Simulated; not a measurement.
Starting geometry of a relaxation of a model of amorphous Ti33O66 on silicon (001), as a machine-learned potential (CHGNet) left it. It is a model cell: composition and starting density were chosen by hand.

```
Ti33O66Si64
1.0
   10.94000     0.00000     0.00000
    0.00000    10.94000     0.00000
    0.00000     0.00000    22.25428
Si Ti O
64 33 66
Cartesian
  1.66025   4.22333   0.24607
  3.91820   1.08268   0.25143
  1.61195   9.71133   0.36088
  3.87756   6.57776   0.27026
  6.89219   4.34403   0.35607
  9.10105   0.95315   0.34857
  7.37283  10.10332   0.33105
  9.27603   6.62563   0.20009
 10.91919  10.90992   1.59674
  2.76961   2.66143   1.61628
  0.00592   5.42084   1.49431
  2.75264   8.14226   1.66616
  5.52241  10.92077   1.60460
  8.13656   2.73219   1.59910
  5.45978   5.50077   1.73225
  8.23978   8.24689   1.59062
  1.35691   1.34179   3.01285
  4.12453   4.03627   3.04993
  1.35623   6.77205   3.00809
  4.16172   9.51851   3.03453
  6.82013   1.37636   3.04461
  9.61215   4.04278   2.95439
  6.87307   6.87827   3.03815
  9.64694   9.51264   3.03831
  0.00805   2.69155   4.40599
  2.75303  10.88867   4.40593
  0.06021   8.14901   4.42820
  2.75232   5.41275   4.42324
  5.48651   2.71106   4.44830
  8.24640  10.91034   4.40223
  5.50353   8.17471   4.44193
  8.24355   5.42693   4.38343
  1.40205   4.03460   5.79677
  4.12213   1.31708   5.78874
  1.42911   9.50879   5.84208
  4.13615   6.77513   5.84177
  6.86992   4.05471   5.84384
  9.60931   1.30602   5.81885
  6.89427   9.54295   5.77659
  9.63458   6.76850   5.76762
  0.06150  10.86932   7.25154
  2.78740   2.67229   7.19263
  0.05462   5.40574   7.16906
  2.81369   8.13496   7.28234
  5.51426  10.90364   7.15624
  8.24178   2.64214   7.23120
  5.48889   5.40263   7.25434
  8.29197   8.16465   7.12259
  1.48232   1.30968   8.65309
  4.16616   3.96370   8.62485
  1.40109   6.72902   8.65545
  4.28073   9.52113   8.61579
  6.85493   1.25183   8.58855
  9.65315   4.01658   8.57081
  6.95294   6.79928   8.53029
  9.58284   9.50311   8.64479
  0.11961   2.72651   9.95563
  3.26199   0.30065   9.86862
 10.83724   8.00931   9.97437
  2.44010   5.00425   9.94361
  5.59345   2.60795  10.37506
  7.67695  10.28234   9.85342
  5.96754   8.38528   9.90055
  8.55804   5.66310   9.84222
  6.81015   8.83472  12.24241
 10.91963   6.25945  15.80975
  4.46590   5.24857  20.01635
 10.16047   9.74138  14.78463
  5.60161   6.85136  17.71047
  3.52056   7.61719  14.93745
  7.32333   3.80491  12.40794
  2.05274  10.64222  19.83914
  3.27245   2.84418  14.41214
  4.51184   0.02871  14.97847
  4.69116   5.63376  12.18602
  2.73675   7.80448  19.75956
  2.65552   5.46185  17.09721
  0.53587   0.66142  17.72115
  1.73352   9.46276  12.59141
  7.51592   4.54800  19.92989
  3.44676   2.34425  17.59593
  4.27674   0.18110  12.43126
  5.23710   2.68212  19.75964
  1.39940   0.83656  14.74522
  7.47515   9.75545  19.17569
  8.18822   3.69423  15.09895
  7.26293  10.39058  14.60502
  8.22716   8.00212  17.13155
 10.72012   8.39489  19.82797
 10.47353   3.30795  16.83105
  6.96258   6.98237  14.13111
 10.37849   2.97443  20.26551
  8.59455   1.33432  12.24778
  6.95866   1.83531  17.28443
  0.15025   3.50228  12.57325
 10.10992   7.03408  12.65675
  5.24128   4.78732  15.16229
  8.68524   2.48467  16.54980
  3.13497   5.74313  11.28506
  7.08788   9.82319  20.92759
  2.54029   8.08606  13.44268
  3.24217   9.40332  19.12322
  0.38813  10.49465  13.48071
  1.94674   6.80796  15.88860
  3.76442   3.82375  18.89182
  8.89101   2.95201  13.43756
  7.00186   4.95982  14.03822
  8.39394   9.26598  15.78850
  6.38162   3.52584  16.04910
  0.33467  10.42923  16.12897
  9.50439   1.59945  21.06163
  8.02400   5.47202  21.88544
  5.72682  10.13685  13.34536
  9.03375   8.75151  18.83151
  9.31765   4.36746  19.67859
  3.61757   6.50192  18.54271
  1.23260   3.87774  10.69868
 10.53755   7.75608  14.40384
  4.58107   1.59157  21.05413
  1.52765   2.60696  13.57736
  8.24760   7.56570  12.82212
  5.02112   6.77341  13.91411
  0.32333   8.38467  11.61792
  0.86182   4.81076  17.05023
  7.01856   3.01179  18.90644
  6.24976   5.70487  18.98891
  0.52149   2.03735  16.03107
  1.02758   7.39428  18.99212
  4.52577   1.67379  13.61789
  5.58273   7.48980  11.41676
  4.13762   9.16249  15.57791
  6.33937   0.63359  15.73927
  0.92578   3.53552  21.15176
 10.70938   2.32460  18.50575
  1.31075   8.96964  21.09172
  4.01137   4.47600  13.67450
  5.09709   1.67303  17.94232
  9.66029   6.84598  10.53785
  2.66428  10.93527  21.87816
  3.16387   1.32082  15.82507
  7.58360   0.35834  18.24540
 10.69149   5.30439  12.81206
  9.72662   4.72769  15.52265
  6.88277   2.06494  11.53188
  2.92624   5.24413  21.83105
  0.29715  10.27976  19.05519
  4.35189   1.44717  10.76202
  3.40059   3.85846  16.19491
  4.25725   7.13756  20.96621
  8.10422   4.97014  11.29841
  6.97417   6.78865  16.23677
  5.46590   3.98587  11.47315
  6.43916   8.50442  18.16762
  4.39402   6.21527  16.25103
  8.83711   0.20177  13.94485
  2.85333  10.72206  13.76597
  2.61331  10.45681  11.23049
  2.27772   1.15683  18.45321
  9.85019   7.05740  16.94372
 10.23272   2.06375  11.34192
  5.95112   4.05871  21.16727
  9.90685   7.34174  21.07194
  8.02265  10.41755  11.54129
```

Method: PBE, scalar-relativistic without spin-orbit coupling (plane waves to 420 eV, PAW). Sampling: the zone centre alone; Fermi-Dirac width 0.05 eV; no spin polarisation. One k-point is coarse where levels lie close to the Fermi energy, as here: forces can move by some tenths of an eV/Å on a denser mesh. The cell may change along c alone.

Cut-offs for bonds: Si-Si 2.60 Å, Si-Ti 2.78 Å, Si-O 1.92 Å, Ti-Ti 3.12 Å, Ti-O 2.56 Å, O-O 1.58 Å. Two cations that share two anions don't count as bonded, nor two that share one unless they lie closer than Si-Si 2.38 Å, Si-Ti 2.71 Å, Ti-Ti 3.04 Å.

Task: What does the relaxation do?

Result: The energy falls by 39 meV/atom in 54 steps, and the largest force component goes from 1.77 to 0.022 eV/Å. Self-consistency was reached. The volume changes by -2.0 %, to 2610.9 Å³ (the energy change holds a step of up to some meV/atom where a fresh plane-wave basis is taken at the new cell). Stress components of up to 0.9 GPa stay. Mean coordination at one set of cut-offs (metal atoms count anions alone where O, N, F or Cl are present; crystal and film together): Si 4.00 to 4.00, Ti 5.00 to 5.00, O 2.94 to 2.92. A later run seeded with moments kept them and lay lower, so this end isn't the lowest state found.

Task: Which 12 atoms move most, and how (Å, apart from the cell's own change and a common shift)?

Result: 
```
atom     dx     dy     dz
----  -----  -----  -----
O130  -0.03   1.67   0.07
Ti87  -0.31  -0.66   0.93
O103  -0.80   0.82  -0.19
Ti66   0.53  -0.37   0.94
O159   0.65   0.05   0.88
O144   0.48   0.00   0.86
O124   0.49  -0.35   0.70
O155  -0.71  -0.54   0.21
O151   0.78  -0.41  -0.10
O146   0.62  -0.37  -0.52
O128   0.66  -0.11   0.54
Ti65   0.28   0.48   0.60
```
